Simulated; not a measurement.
Functionals compared on OH on monolayer 1H WS2, one in a 3x3 cell, started at the site 'hollow S-S-S', in the program (plane waves, PAW). The structure was relaxed with PBE; the other rows are single points on it, each with its references at the same level. Cutoff 420 eV (500 eV for r2SCAN). The points keep PBE's geometry, so the relaxation of a polaron and the settling of charge on one site are left out.

Host crystal: monolayer 1H WS2, with a band gap (PBE, scalar-relativistic without spin-orbit coupling).

Slab: 29 atoms; k 2x2x1, smearing 0.01 eV, dipole-corrected; 1 atoms held, the rest relaxed; no symmetry held; spin-polarised, ending with about 1.0 μB a cell; orders that need a larger cell were not tried, no spin-orbit, no U, no dispersion correction. At the end it is bonded to S. In PBE it is, or lies within 0.03 eV of, the lowest of the starts that converged. These notes are the PBE run's. r2SCAN: The program's check for a lower electronic state was not made. Adsorption energies are against H2O(g) − ½ H2(g). A negative adsorption energy means that the adsorbate is more stable on the surface than in its reference.

```csv
functional,adsorption energy (eV),magnetic moment of the cell (μB),rough cost of the single point
PBE,2.59,1.00,–
RPBE,2.67,1.00,roughly 2.8 core-minutes
r2SCAN,?,1.00,about 5 core-minutes (a rough figure)
```

### Question
Complete the blanks.

### Answer

- r2SCAN, adsorption energy (eV): 2.62

The program is a quantum-chemistry and plane-wave code.
